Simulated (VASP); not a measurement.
# Bulk modulus of rock-salt oxides and chalcogenides of divalent metals: PBEsol against PBE

VASP (plane waves, PAW); cells keep the symmetry of their structure type. Static lattice, from a third-order Birch-Murnaghan fit over five volumes at each level.

Here x stands for PBE B0 and y for PBEsol B0.

```
solid  PBE B0 (GPa)  PBEsol B0 (GPa)  cut-off (eV)
-----  ------------  ---------------  ------------
SrTe           32.3             35.6           520
SnTe           40.3             46.9           520
BaS            41.3             45.9           520
CaSe           47.8             51.9           520
PbS            52.8             59.3           520
CaO           105.0                ?           520
```

Taking a straight line for y over the 5 complete rows: With u = x - 43, the rows have u = -10.700, -2.700, -1.700, 4.800, 9.800. Means: u -0.100000, y 47.92. About the means, the sum of products is 268.64 and the sum of squares of u is 243.70; the slope is their ratio. Least squares gives y = 48.03 + 1.1023·u. Residuals (row less fit): -0.64, 1.85, -0.26, -1.42, 0.47; standard error 1.43 (degrees of freedom: 3). The slope is 1.10 with a standard error of 0.091.

Estimate the missing y (x = 105.0); what did the run itself give?

u = 62.000, so y = 48.03 + 1.1023 × 62.000 = 116.37 GPa. The calculation gives 115.0 GPa, 1.37 GPa below the prediction (1.7 % of the range of y in the table). The row lies outside the fitted rows, so this is an extrapolation. From the scatter of the fitted rows alone, a prediction at this place has a standard error of 5.89 GPa, so the miss is 0.2 times that.

SnTe stands in this structure, which distorts at low temperature. The rows are a random draw from the solids of this series computed here; series whose standard error about the line passes 12 to 30 % of the range of y, or with no trend, aren't shown in this form.
